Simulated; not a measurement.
The starting structures come from a database of crystals and need not be the phases stable at ambient conditions.

Tunnelling through a barrier is set by its complex band structure: the current falls as exp(−2κd) with the smallest κ.

Here is the system, MgO in the wurtzite structure (the stable phase is rock salt):

```
MgO
1.0
    4.98288     0.00000     0.00000
    0.00000     5.72926     0.00000
    0.00000     2.86463     1.65389
Mg O
2 2
Direct
  0.99784   0.66667   0.00000
  0.49784   0.33333   0.00000
  0.59756   0.66667   0.00000
  0.09756   0.33333   0.00000
```

The cell is taken as given; by r2SCAN it stands under a pressure of -0.6 GPa.

Transport runs along the normal of the first two printed cell vectors, the (110) plane of the conventional cell.

No gap correction and no spin-orbit coupling; mid-gap is the computed energy nearest the middle.

Task: Compute, with r2SCAN run with an electronic-structure code, the band gap and the smallest decay constant κ at mid-gap.

Result: Gap 4.14 eV on a 6×18×18 mesh; κ = 0.338 1/Å, at the zone centre.
